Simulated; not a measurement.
ZnS (R3m), PBE with spin-orbit coupling, rigid bands: Condition of this run: biaxial stress in (111) of 2 GPa (compression positive) (the target of the relaxation). band gap 2.23 eV, N_c = 2.05e18 cm⁻³ and N_v = 2.88e19 cm⁻³ at 300 K, conductivity masses of 0.192 mₑ (electrons) and 0.761 mₑ (holes). Take k_BT = 0.02585 eV.

What thermal injection velocity √(2k_BT/πm) limits a ballistic channel?

1.23e7 cm/s for electrons and 6.17e6 cm/s for holes, a ratio of √(m_h/m_e) = 1.99, for dilute carriers.

Find the intrinsic carrier density and the intrinsic Fermi level.

n_i = √(N_c N_v) exp(−E_g/2k_BT) = 7.68e18 × exp(−43.13) = 1.4e0 cm⁻³. The level lies (k_BT/2) ln(N_v/N_c) = 34 meV from mid-gap (positive towards the conduction band). Each 0.1 eV added to the gap lowers n_i by a factor of 6.9.

What built-in voltage has an abrupt junction with N_A = 1e16 and N_D = 1e17 cm⁻³, all dopants ionised?

V_bi = E_g/e − (k_BT/e) ln(N_c N_v/(N_A N_D)) = 2.23 − 0.02585 × 10.99 = 1.95 V. It follows the computed gap one for one.

Rigid, parabolic bands with the computed gap; masses take one relaxation time for all states. Geometry: cell and atoms relaxed with PBEsol.
